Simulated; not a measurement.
Pb: response to strain

The reference is Pb in the fcc (Cu type) structure (space group Fm-3m, No. 225; a = 4.9341 Å; relaxed with 0.1 eV smearing).

Strains are applied to the cell and any free atomic positions relax.

All numbers come from Kohn–Sham DFT with the PBEsol functional, run with PAW and 420 eV plane waves, no spin-orbit coupling.

Notes on the quantities. energy relative to the base: free energy F.

```tsv
case	energy relative to the base	pressure	shortest interatomic distance
base	0 meV/atom	0.0 GPa	3.489 Å
isotropic strain −3.00 %	+40 meV/atom	[?]	3.384 Å
isotropic strain −2.00 %	+17 meV/atom	3.3 GPa	3.419 Å
isotropic strain −1.50 %	+9.5 meV/atom	2.4 GPa	3.437 Å
isotropic strain −1.00 %	+4.1 meV/atom	[?]	3.454 Å
isotropic strain +0.50 %	+1.0 meV/atom	-0.7 GPa	3.506 Å
isotropic strain +1.00 %	[?]	-1.3 GPa	3.524 Å
isotropic strain +1.50 %	+8.5 meV/atom	-1.9 GPa	3.541 Å
isotropic strain +2.00 %	+15 meV/atom	-2.4 GPa	3.559 Å
isotropic strain +2.50 %	+23 meV/atom	-2.9 GPa	3.576 Å
```

Complete the table.


- isotropic strain −3.00 %, pressure: 5.4 GPa
- isotropic strain −1.00 %, pressure: 1.5 GPa
- isotropic strain +1.00 %, energy relative to the base: +3.9 meV/atom

No phonon test of stability was made.
